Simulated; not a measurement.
We look at the energy of configuration A over configuration B. The value is E(A) − E(B).

Cell A: a slab of Si (diamond, Fd-3m) cut along (111), 91 atoms, hexagonal cell of 11.60 Å (116.6 Å²), symmetry Cm within 0.02 Å, 14.5 Å thick under 16 Å of vacuum, in-plane vectors held at the crystal's; planes from bottom to top: H9 | Si9 × 7 | Si8 | Si | Br9 | Br, its two faces unlike (dipole correction applied); Si missing from the crystal's sites; added, foreign or displaced atoms, above the top plane and below the bottom plane: SiBr2 bound through Si to 2 Si at 2.38 Å; three times Br bound to 1 Si at 2.24 Å; two times Br bound to 1 Si at 2.26 Å; Br bound to 1 Si at 2.25 Å; two times Br bound to 1 Si at 2.23 Å; three times H bound to 1 Si at 1.51 Å and others; spin state with PBE: net moment 1.0 μB a cell, k-point mesh 2×2×1.
```
CELL_PARAMETERS angstrom
     11.60360     0.00000     0.00000
     -5.80180    10.04901     0.00000
      0.00000     0.00000    30.06275
ATOMIC_POSITIONS crystal
  Si 0.00086 0.00017 0.31766
  Si 0.00071 0.33369 0.31734
  Si 0.00086 0.66736 0.31766
  Si 0.33426 0.00046 0.31679
  Si 0.33321 0.33346 0.31717
  Si 0.33321 0.66641 0.31717
  Si 0.66668 0.00003 0.31637
  Si 0.66668 0.33331 0.31637
  Si 0.66634 0.66650 0.31693
  Si 0.11150 0.22247 0.34291
  Si 0.11150 0.55569 0.34291
  Si 0.11314 0.88990 0.34287
  Si 0.44490 0.22263 0.34208
  Si 0.44440 0.55553 0.34255
  Si 0.44490 0.88893 0.34208
  Si 0.77762 0.22214 0.34172
  Si 0.77743 0.55505 0.34191
  Si 0.77743 0.88905 0.34191
  Si 0.11140 0.22244 0.42160
  Si 0.11140 0.55563 0.42160
  Si 0.11375 0.89021 0.42157
  Si 0.44499 0.22288 0.42075
  Si 0.44425 0.55546 0.42124
  Si 0.44499 0.88878 0.42075
  Si 0.77734 0.22200 0.42035
  Si 0.77694 0.55469 0.42051
  Si 0.77694 0.88892 0.42051
  Si 0.22255 0.44461 0.44795
  Si 0.22414 0.77782 0.44799
  Si 0.22414 0.11299 0.44799
  Si 0.55511 0.44438 0.44758
  Si 0.55511 0.77740 0.44758
  Si 0.55538 0.11102 0.44682
  Si 0.88811 0.44369 0.44686
  Si 0.88929 0.77798 0.44515
  Si 0.88811 0.11108 0.44686
  Si 0.22123 0.44395 0.52687
  Si 0.22490 0.77712 0.52702
  Si 0.22490 0.11445 0.52702
  Si 0.55527 0.44562 0.52650
  Si 0.55527 0.77631 0.52650
  Si 0.55501 0.11084 0.52550
  Si 0.88731 0.44337 0.52551
  Si 0.88895 0.77781 0.52303
  Si 0.88731 0.11061 0.52551
  Si 0.33448 0.66370 0.55485
  Si 0.33405 0.00036 0.55269
  Si 0.33448 0.33745 0.55485
  Si 0.66970 0.66818 0.55194
  Si 0.66500 0.99919 0.55196
  Si 0.66500 0.33248 0.55196
  Si 0.99935 0.66766 0.54939
  Si 0.99935 0.99836 0.54939
  Si 0.99817 0.33242 0.55223
  Si 0.32857 0.66328 0.63474
  Si 0.33298 0.99982 0.63165
  Si 0.32857 0.33195 0.63474
  Si 0.66642 0.66654 0.63096
  Si 0.66379 0.99849 0.63075
  Si 0.66379 0.33197 0.63075
  Si 0.99584 0.66806 0.62724
  Si 0.99584 0.99445 0.62724
  Si 0.99641 0.33154 0.63113
  Si 0.44288 0.88743 0.65827
  Si 0.44288 0.22211 0.65827
  Si 0.37281 0.51974 0.67910
  Si 0.77780 0.88960 0.65460
  Si 0.77408 0.22038 0.65650
  Si 0.77780 0.55487 0.65460
  Si 0.10899 0.88783 0.65511
  Si 0.10156 0.21142 0.65407
  Si 0.10156 0.55681 0.65407
  Br 0.44585 0.88613 0.73293
  Br 0.44585 0.22639 0.73293
  Br 0.28614 0.47640 0.74972
  Br 0.79060 0.90907 0.72941
  Br 0.77696 0.22181 0.73118
  Br 0.79060 0.54819 0.72941
  Br 0.11306 0.88986 0.72967
  Br 0.08520 0.17466 0.72717
  Br 0.08520 0.57720 0.72717
  H  0.00239 0.00068 0.26760
  H  0.00280 0.33473 0.26728
  H  0.00239 0.66838 0.26760
  H  0.33424 0.00045 0.26673
  H  0.33224 0.33367 0.26712
  H  0.33224 0.66523 0.26712
  H  0.66576 0.99984 0.26632
  H  0.66576 0.33259 0.26632
  H  0.66502 0.66584 0.26687
  Br 0.56822 0.61745 0.71386
```

Cell B: a slab of Si (diamond, Fd-3m) cut along (111), 91 atoms, hexagonal cell of 11.60 Å (116.6 Å²), symmetry P3m1 within 0.02 Å, 16.8 Å thick under 16 Å of vacuum, in-plane vectors held at the crystal's; planes from bottom to top: H9 | Si9 × 8 | Br9 | Br, its two faces unlike (dipole correction applied); added, foreign or displaced atoms, above the top plane and below the bottom plane: six times Br bound to 1 Si at 2.24 Å; three times Br bound to 1 Si at 2.23 Å; eight times H bound to 1 Si at 1.50 Å; H bound to 1 Si at 1.51 Å; Br with no bond to the solid, its nearest Si 5.50 Å away and surface Br atoms nearer than that; spin state with PBE: net moment 0.7 μB a cell, k-point mesh 2×2×1.
```
CELL_PARAMETERS angstrom
     11.60360     0.00000     0.00000
     -5.80180    10.04901     0.00000
      0.00000     0.00000    32.66948
ATOMIC_POSITIONS crystal
  Si 0.99998 0.00003 0.29164
  Si 0.00000 0.33333 0.29164
  Si 0.99998 0.66662 0.29164
  Si 0.33333 0.00000 0.29164
  Si 0.33330 0.33335 0.29164
  Si 0.33330 0.66662 0.29164
  Si 0.66671 0.00003 0.29164
  Si 0.66671 0.33335 0.29164
  Si 0.66667 0.66667 0.29167
  Si 0.11110 0.22224 0.31495
  Si 0.11110 0.55553 0.31495
  Si 0.11107 0.88887 0.31490
  Si 0.44446 0.22226 0.31490
  Si 0.44443 0.55555 0.31495
  Si 0.44446 0.88887 0.31490
  Si 0.77781 0.22224 0.31495
  Si 0.77779 0.55555 0.31495
  Si 0.77779 0.88890 0.31495
  Si 0.11111 0.22223 0.38732
  Si 0.11111 0.55555 0.38732
  Si 0.11106 0.88886 0.38727
  Si 0.44447 0.22227 0.38727
  Si 0.44445 0.55556 0.38732
  Si 0.44447 0.88886 0.38727
  Si 0.77779 0.22223 0.38732
  Si 0.77778 0.55556 0.38732
  Si 0.77778 0.88889 0.38732
  Si 0.22222 0.44444 0.41151
  Si 0.22226 0.77785 0.41144
  Si 0.22226 0.11108 0.41144
  Si 0.55556 0.44445 0.41151
  Si 0.55556 0.77777 0.41151
  Si 0.55549 0.11108 0.41144
  Si 0.88889 0.44444 0.41151
  Si 0.88888 0.77777 0.41151
  Si 0.88889 0.11111 0.41151
  Si 0.22227 0.44447 0.48393
  Si 0.22224 0.77782 0.48383
  Si 0.22224 0.11109 0.48383
  Si 0.55559 0.44452 0.48393
  Si 0.55559 0.77774 0.48393
  Si 0.55551 0.11109 0.48383
  Si 0.88887 0.44447 0.48393
  Si 0.88882 0.77774 0.48393
  Si 0.88887 0.11107 0.48393
  Si 0.33330 0.66676 0.50816
  Si 0.33333 0.00000 0.50816
  Si 0.33330 0.33321 0.50816
  Si 0.66667 0.66667 0.50829
  Si 0.66657 0.00003 0.50816
  Si 0.66657 0.33321 0.50816
  Si 0.00013 0.66676 0.50816
  Si 0.00013 0.00003 0.50816
  Si 0.00000 0.33333 0.50816
  Si 0.33349 0.66657 0.58064
  Si 0.33333 0.00000 0.58069
  Si 0.33349 0.33359 0.58064
  Si 0.66667 0.66667 0.58080
  Si 0.66676 0.99984 0.58064
  Si 0.66676 0.33359 0.58064
  Si 0.99974 0.66657 0.58064
  Si 0.99974 0.99984 0.58064
  Si 0.00000 0.33333 0.58069
  Si 0.44449 0.88884 0.60443
  Si 0.44449 0.22232 0.60443
  Si 0.44429 0.55548 0.60471
  Si 0.77786 0.88904 0.60471
  Si 0.77763 0.22215 0.60438
  Si 0.77786 0.55548 0.60471
  Si 0.11102 0.88884 0.60443
  Si 0.11118 0.22215 0.60438
  Si 0.11118 0.55570 0.60438
  Br 0.44469 0.88864 0.67285
  Br 0.44469 0.22272 0.67285
  Br 0.44556 0.55611 0.67305
  Br 0.77722 0.88777 0.67305
  Br 0.77768 0.22217 0.67283
  Br 0.77722 0.55611 0.67305
  Br 0.11061 0.88864 0.67285
  Br 0.11116 0.22217 0.67283
  Br 0.11116 0.55565 0.67283
  H  0.99993 0.00014 0.24557
  H  0.00000 0.33333 0.24557
  H  0.99993 0.66646 0.24557
  H  0.33333 0.00000 0.24557
  H  0.33319 0.33340 0.24557
  H  0.33319 0.66646 0.24557
  H  0.66687 0.00014 0.24557
  H  0.66687 0.33340 0.24557
  H  0.66667 0.66667 0.24560
  Br 0.66667 0.66667 0.75857
```

Computed with an electronic-structure code (plane waves, PAW), the program's default PAW set, cutoff 420 eV, 500 eV for r2SCAN. The structures are at rest with PBE, within the held lattices; other levels are single points on them. Neutral cells; Fermi-Dirac smearing of at most 0.05 eV in the solids, energies taken to zero width. The lattices are those relaxed with PBE, so at other levels the solids can be strained, which adds to the spread. Larger cells are relaxed from a start prepared with the learned potential CHGNet till forces fall under 0.03 eV/Å, which some starts already meet. A dispersion term (D3(BJ), or D4 for r2SCAN) was computed beside these levels and is taken off wherever the name lacks it. The PAW files were made for PBE and serve at the other functionals too. Space groups of crystals are read within 0.01 Å. Static lattices, no vibrational contributions. The structures are the rest points that the relaxations reached, not proven lowest. Spin states are those reached from the starting moments, not proven ground states. Values are for these cell sizes. The state moves with the level: B has a net moment of 0.9 μB with HSE06 and 0.7 μB with PBE. Cell A has symmetry Cm within 0.02 Å and got no random move, so less symmetric positions, which may lie lower, weren't tried. Cell B has symmetry P3m1 within 0.02 Å and got no random move, so less symmetric positions, which may lie lower, weren't tried.

Question: What value does PBE give?

Answer: 1.71 eV for A less B, so B lies lower.

Question: What do the other levels give, and how wide is the spread?

Answer: 
```
Method  value (eV)  less PBE
------  ----------  --------
r2SCAN        1.73      0.02
HSE06         1.66     -0.05
```

The levels shown span 0.07 eV, from HSE06 (1.66) to r2SCAN (1.73).

The program is an electronic-structure code.
